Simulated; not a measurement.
# GaN: pressure series

The parent structure is GaN in the zinc blende structure (space group F-43m, No. 216).

```xyz
2
Lattice="0.0000 2.2491 2.2491 2.2491 0.0000 2.2491 2.2491 2.2491 0.0000" Properties=species:S:1:pos:R:3 pbc="T T T"
N      3.3737     3.3737     3.3737
Ga     0.0000     0.0000     0.0000
```

Cell and atoms are relaxed at each pressure.

Calculations: PBEsol (PAW, no spin-orbit coupling), earlier PAW set.

```csv
change,band gap,lattice parameter a,electron mass
base,1.70 eV,4.498 Å,0.15 mₑ (at Γ)
pressure −2 GPa,…,…,0.15 mₑ (at Γ)
pressure −1 GPa,1.67 eV,4.506 Å,0.15 mₑ (at Γ)
pressure 1.8 GPa,1.76 eV,4.484 Å,0.16 mₑ (at Γ)
pressure 4.2 GPa,1.84 eV,4.467 Å,0.16 mₑ (at Γ)
pressure 9 GPa,1.98 eV,4.433 Å,0.18 mₑ (at Γ)
pressure 18 GPa,2.21 eV,4.379 Å,0.19 mₑ (at Γ)
pressure 30 GPa,2.48 eV,4.319 Å,0.21 mₑ (at Γ)
pressure 45 GPa,2.76 eV,4.255 Å,0.23 mₑ (at Γ)
pressure 60 GPa,2.99 eV,4.201 Å,0.25 mₑ (at Γ)
```

Question: What belongs in the blanks?

Answer: 
- pressure −2 GPa, band gap: 1.64 eV
- pressure −2 GPa, lattice parameter a: 4.515 Å

Load acts through the strain it causes; cell and atoms are relaxed under it. Effective masses come from finite differences of ±0.01 Å⁻¹. No phonon test of stability was made. Tetrahedral semiconductors of this kind turn to denser phases somewhere between about 1 and 50 GPa; those were not computed, so compressed cells here can lie past the real transition. This is not the structure that GaN has at room temperature and ambient pressure.
